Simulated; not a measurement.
Consider AlP in the zinc blende structure (space group F-43m, No. 216; a = 5.470 Å).

Levels (PAW, earlier PAW set): PBEsol (420 eV, no spin-orbit coupling); r2SCAN (500 eV, without spin-orbit coupling).

Its gap is 1.45 eV with PBEsol and 1.92 eV with r2SCAN.

Modification: full substitution P → N; the structure is relaxed again.

With PBEsol the gap becomes 3.19 eV.

Question: If the r2SCAN correction stayed the same, what would the r2SCAN gap be, and what does the r2SCAN run give?

Answer: A rigid correction of +0.47 eV gives 3.66 eV. The r2SCAN run gives 3.93 eV, so the correction itself changes by +0.27 eV.

Single points use the geometry relaxed with PBEsol. No phonon test of stability was made. This is not the structure that AlN has at room temperature and ambient pressure.
